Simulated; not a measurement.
Start of a relaxation of graphene on diamond(111):H-slab (facing C atop H, held by symmetry; layers strained to one cell):

```xyz
12
Lattice="2.5186 0.0000 0.0000 -1.2593 2.1811 0.0000 0.0000 0.0000 29.3390" Properties=species:S:1:pos:R:3 pbc="T T T"
C      0.0000     1.4541    10.1000
C      1.2593     0.7270    10.6048
C      1.2593     0.7270    12.1448
C      0.0000     0.0000    12.6496
C      0.0000     0.0000    14.1896
C      0.0000     1.4541    14.6944
C      0.0000     1.4541    16.2344
C      1.2593     0.7270    16.7392
H      0.0000     1.4541     9.0000
H      1.2593     0.7270    17.8392
C      1.2593     0.7270    20.3392
C      0.0000     1.4541    20.3392
```

These are PBE+D3(BJ) (plane waves to 420 eV, PAW) values and carry that method's errors. No spin–orbit coupling. Its k-point mesh 21×21×1, Fermi–Dirac width 0.05 eV. A dipole correction is on.

Held fixed: the whole cell; free forces relaxed under 0.012 eV/Å.

Problem. What does it relax into, and how much energy is released?

Solution. The energy falls by 0.027 eV, and the end has space group P3m1, which the start had and the run cannot lower; the largest move of an atom within the cell is 0.235 Å (C12).

```xyz
12
Lattice="2.5186 0.0000 0.0000 -1.2593 2.1811 0.0000 0.0000 0.0000 29.3390" Properties=species:S:1:pos:R:3 pbc="T T T"
C      0.0000     1.4541    10.0542
C      1.2593     0.7270    10.5413
C      1.2593     0.7270    12.0894
C      0.0000     0.0000    12.6027
C      0.0000     0.0000    14.1433
C      0.0000     1.4541    14.6569
C      0.0000     1.4541    16.2039
C      1.2593     0.7270    16.6915
H      0.0000     1.4541     8.9458
H      1.2593     0.7270    17.7974
C      1.2593     0.7270    20.5739
C      0.0000     1.4541    20.5741
```
